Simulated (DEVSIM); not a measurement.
Device: abrupt In0.49Ga0.51P n-p junction, at 300 K.

```tsv
layer (left to right)	material	thickness (μm)	Nd (cm⁻³)	Na (cm⁻³)	τn (s)	τp (s)
1	In0.49Ga0.51P	16.0	5.5e15	-	3.6e-9	3.6e-9
2	In0.49Ga0.51P	15.0	-	1.8e14	3.6e-9	3.6e-9
```

Left contact: ohmic. Right contact: ohmic. Voltage is applied to the left contact. Recombination: SRH at mid-gap. Mobility is μmin + (μ − μmin)/(1 + (N/Nref)^α).

The device is made up for the run: typed textbook-type constants, with dimensions and the other settings drawn at random. Values at 300 K.

| parameter | In0.49Ga0.51P |
|---|---|
| gap (eV) | 1.89 |
| affinity (eV) | 4 |
| permittivity | 11.8 |
| Nc (cm⁻³) | 9e17 |
| Nv (cm⁻³) | 1.3e19 |
| μn (cm²/Vs) | 1500 |
| μp (cm²/Vs) | 80 |
| μn,min | 400 |
| μp,min | 15 |
| Nref,n | 2e16 |
| Nref,p | 1.5e17 |
| αn | 0.7 |
| αp | 0.8 |

Simulated with DEVSIM: 1D drift-diffusion, Boltzmann statistics, complete ionisation; no tunnelling, impact ionisation, image-force lowering or self-heating.

Q: Tabulate band edges, carrier densities and field at zero bias.

A: Energies count from the Fermi level of the right contact; mesh points crowd at the junctions.

```csv
x (μm),Ec (eV),Ev (eV),n (cm⁻³),p (cm⁻³),field (V/cm)
0.000,0.132,-1.758,5.5e15,< 1e2,≈ 0
0.04252,0.132,-1.758,5.5e15,< 1e2,≈ 0
0.1601,0.132,-1.758,5.5e15,< 1e2,≈ 0
0.4651,0.132,-1.758,5.5e15,< 1e2,≈ 0
1.850,0.132,-1.758,5.5e15,< 1e2,≈ 0
5.159,0.132,-1.758,5.5e15,< 1e2,≈ 0
11.48,0.132,-1.758,5.5e15,< 1e2,≈ 0
14.84,0.132,-1.758,5.5e15,< 1e2,≈ 0
15.60,0.132,-1.758,5.5e15,< 1e2,14
15.87,0.142,-1.748,3.8e15,< 1e2,1700
15.97,0.177,-1.713,9.6e14,< 1e2,6300
16.01,0.215,-1.675,2.2e14,< 1e2,8800
16.08,0.272,-1.618,2.4e13,< 1e2,8500
16.26,0.424,-1.466,6.9e10,< 1e2,8000
17.08,0.982,-0.908,< 1e2,7200,5700
19.03,1.579,-0.311,< 1e2,7.6e13,640
24.09,1.601,-0.289,< 1e2,1.8e14,≈ 0
28.41,1.601,-0.289,< 1e2,1.8e14,≈ 0
30.34,1.601,-0.289,< 1e2,1.8e14,≈ 0
30.78,1.601,-0.289,< 1e2,1.8e14,≈ 0
30.93,1.601,-0.289,< 1e2,1.8e14,≈ 0
31.00,1.601,-0.289,< 1e2,1.8e14,≈ 0
```
